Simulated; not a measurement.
The starting structures come from a database of crystals and need not be the phases stable at ambient conditions.

Evanescent states of K2Os(Cl2O)2 (I4/mmm, not sure to be the ambient phase, 9 atoms a cell, 25.5 Å³ an atom, -2 GPa at this level) along the normal of (110)

Method: PBEsol (plane waves, PAW).

The gap is the functional's own. No spin-orbit coupling. Mid-gap values are interpolated on the energy grid.

Energies count from the valence-band top; κ is the least over a 6×6 mesh across the current.

```
E (eV)  κ (1/Å)  where
------  -------  -----
0.04      0.126  off Γ
0.14      0.213  off Γ
0.23      0.269  off Γ
0.32      0.311  off Γ
0.41        [?]  off Γ
0.49        [?]  off Γ
0.58        [?]  off Γ
0.68        [?]  off Γ
0.77        [?]  off Γ
0.85        [?]  off Γ
0.94        [?]  off Γ
1.03        [?]  off Γ
1.12        [?]  off Γ
1.22        [?]  off Γ
1.30      0.318  off Γ
1.40      0.302  off Γ
1.49      0.283  off Γ
1.57      0.248  off Γ
```

### Question
Fill in the missing entries.

### Answer

- 0.41, κ (1/Å): 0.346
- 0.49, κ (1/Å): 0.375
- 0.58, κ (1/Å): 0.394
- 0.68, κ (1/Å): 0.389
- 0.77, κ (1/Å): 0.382
- 0.85, κ (1/Å): 0.374
- 0.94, κ (1/Å): 0.366
- 1.03, κ (1/Å): 0.356
- 1.12, κ (1/Å): 0.345
- 1.22, κ (1/Å): 0.332
